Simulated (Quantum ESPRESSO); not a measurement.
Output of a Quantum ESPRESSO run (abridged):

```
     G-vector sticks info
     --------------------
     sticks:   dense  smooth     PW     G-vecs:    dense   smooth      PW
     Sum         649     517    163                21999    15741    2635

     bravais-lattice index     =            4
     lattice parameter (alat)  =       6.1612  a.u.
     unit-cell volume          =     329.7953 (a.u.)^3
     number of atoms/cell      =            4
     number of atomic types    =            2
     number of electrons       =        48.00
     number of Kohn-Sham states=           26
     kinetic-energy cutoff     =      50.0000  Ry
     charge density cutoff     =     250.0000  Ry
     scf convergence threshold =      1.0E-10
     mixing beta               =       0.5000
     number of iterations used =            8  plain     mixing
     Exchange-correlation= SLA  PW   PBE  PBE
                           (   1   4   3   4   0   0   0)

     crystal axes: (cart. coord. in units of alat)
               a(1) = (   1.000000   0.000000   0.000000 )
               a(2) = (  -0.500000   0.866025   0.000000 )
               a(3) = (   0.000000   0.000000   1.628245 )

     reciprocal axes: (cart. coord. in units 2 pi/alat)
               b(1) = (  1.000000  0.577350 -0.000000 )
               b(2) = (  0.000000  1.154701  0.000000 )
               b(3) = (  0.000000 -0.000000  0.614158 )

     ./ga_pbe_v1.4.uspp.F.UPF
     Pseudo is Ultrasoft + core correction, Zval = 19.0
     Using radial grid of  871 points,  6 beta functions with:
     Q(r) pseudized with  8 coefficients,  rinner =    1.250   1.250   1.250
                                                       1.250   1.250

     ./n_pbe_v1.2.uspp.F.UPF
     Pseudo is Ultrasoft + core correction, Zval =  5.0
     Using radial grid of  729 points,  4 beta functions with:
     Q(r) pseudized with  8 coefficients,  rinner =    0.900   0.900   0.900

     atomic species   valence    mass     pseudopotential
     Ga               19.00    69.72300     Ga( 1.00)
     N                 5.00    14.00700     N ( 1.00)

     12 Sym. Ops. (no inversion) found ( 6 have fractional translation)

   Cartesian axes

     site n.     atom                  positions (alat units)
         1        Ga     tau(   1) = (   0.5000000   0.2886751   0.8126247  )
         2        Ga     tau(   2) = (  -0.0000000   0.5773503   1.6267474  )
         3        N      tau(   3) = (   0.5000000   0.2886751   1.4262127  )
         4        N      tau(   4) = (  -0.0000000   0.5773503   0.6120900  )

     number of k points=    30
                       cart. coord. in units 2pi/alat
        k(    1) = (   0.0000000   0.0000000   0.0000000), wk =   0.0078125
        k(    2) = (   0.0000000   0.0000000   0.1535395), wk =   0.0156250
        k(    3) = (   0.0000000   0.0000000  -0.3070790), wk =   0.0078125
   [... 27 lines left out ...]

     Dense  grid:    21999 G-vectors     FFT dimensions: (  32,  32,  54)

     Smooth grid:    15741 G-vectors     FFT dimensions: (  27,  27,  48)

     Initial potential from superposition of free atoms

     starting charge      46.0000, renormalised to      48.0000

     Self-consistent Calculation

     iteration #  1     ecut=    50.00 Ry     beta= 0.50
     Davidson diagonalization with overlap
     ethr =  1.00E-02,  avg # of iterations =  2.4

     total energy              =    -866.60044136 Ry
     estimated scf accuracy    <      10.05982168 Ry

     iteration #  2     ecut=    50.00 Ry     beta= 0.50
     Davidson diagonalization with overlap
     ethr =  1.00E-02,  avg # of iterations =  2.9

     total energy              =    -870.76146002 Ry
     estimated scf accuracy    <       2.74080642 Ry

     iteration #  3     ecut=    50.00 Ry     beta= 0.50
     Davidson diagonalization with overlap
     ethr =  5.71E-03,  avg # of iterations =  2.0

     total energy              =    -871.08655051 Ry
     estimated scf accuracy    <       0.13754525 Ry

   [... 7 blocks of this kind left out ...]

     iteration # 11     ecut=    50.00 Ry     beta= 0.50
     Davidson diagonalization with overlap
     ethr =  5.31E-12,  avg # of iterations =  3.0

     total energy              =    -871.10012978 Ry
     estimated scf accuracy    <          1.7E-10 Ry

     iteration # 12     ecut=    50.00 Ry     beta= 0.50
     Davidson diagonalization with overlap
     ethr =  3.60E-13,  avg # of iterations =  2.6

     End of self-consistent calculation

          k = 0.0000 0.0000 0.0000 (  1973 PWs)   bands (ev):

   -82.9422 -82.9412 -82.9389 -82.9389 -82.9387 -82.9387  -5.6093  -4.9032
    -3.5666  -3.5547  -3.5547  -3.5053  -3.5053  -3.3498  -3.3498  -3.2684
    -3.2684  -2.0199   3.1885   8.8580   8.8580   9.7815   9.8106   9.8106
    11.2930  13.6383

          k = 0.0000 0.0000 0.1535 (  1949 PWs)   bands (ev):

   -82.9420 -82.9412 -82.9388 -82.9388 -82.9387 -82.9387  -5.4579  -4.9493
    -3.5517  -3.5517  -3.5164  -3.5164  -3.5012  -3.3340  -3.3340  -3.2768
    -3.2768  -2.4991   4.1125   8.2650   8.9914   8.9914   9.6649   9.6649
    12.5402  13.7447

   [... 28 blocks of this kind left out ...]

     highest occupied, lowest unoccupied level (ev):     9.8106   11.2930

!    total energy              =    -871.10012978 Ry
     estimated scf accuracy    <          3.9E-11 Ry

     The total energy is the sum of the following terms:
     one-electron contribution =    -691.30727684 Ry
     hartree contribution      =     369.45592862 Ry
     xc contribution           =    -107.99177053 Ry
     ewald contribution        =    -441.25701103 Ry

     convergence has been achieved in  12 iterations

     Forces acting on atoms (cartesian axes, Ry/au):

     atom    1 type  1   force =     0.00000000    0.00000000   -0.00012039
     atom    2 type  1   force =     0.00000000    0.00000000   -0.00012039
     atom    3 type  2   force =     0.00000000   -0.00000000    0.00012039
     atom    4 type  2   force =     0.00000000    0.00000000    0.00012039

     Total force =     0.000241     Total SCF correction =     0.000001

          total   stress  (Ry/bohr**3)                   (kbar)     P=      -60.71
  -0.00041626   0.00000000   0.00000000          -61.23        0.00        0.00
   0.00000000  -0.00041626   0.00000000            0.00      -61.23        0.00
   0.00000000   0.00000000  -0.00040565            0.00        0.00      -59.67

   JOB DONE.
```

Reconstruct the input of this run.

Other spellings and defaults could give the same log, and not every line can be read from it. The input that was run (DFT, PBE, plane waves, GBRV 1.5 ultrasoft (PBE) pseudopotentials):

```fortran
&CONTROL
  calculation = 'scf'
  prefix = 'scf'
  outdir = './tmp/'
  pseudo_dir = './'
  tprnfor = .true.
  tstress = .true.
/
&SYSTEM
  ibrav = 4
  A = 3.26036182
  C = 5.30866900
  nat = 4
  ntyp = 2
  ecutwfc = 50
  ecutrho = 250
  occupations = 'fixed'
  nbnd = 26
/
&ELECTRONS
  conv_thr = 1.0d-10
  mixing_beta = 0.5
/
ATOMIC_SPECIES
Ga    69.7230  ga_pbe_v1.4.uspp.F.UPF
N     14.0070  n_pbe_v1.2.uspp.F.UPF
ATOMIC_POSITIONS {crystal}
Ga    0.66666667    0.33333333    0.49908000
Ga    0.33333333    0.66666667    0.99908000
N     0.66666667    0.33333333    0.87592000
N     0.33333333    0.66666667    0.37592000
K_POINTS {automatic}
8 8 4  0 0 0
```

The starting cell comes from a database of computed structures (which also holds hypothetical and non-ambient phases and stackings), without a prior relaxation at this level. Its lattice was rescaled by a random factor within 2.5 % of one. With a pressure of about -6 GPa the cell is away from its equilibrium volume at this level.
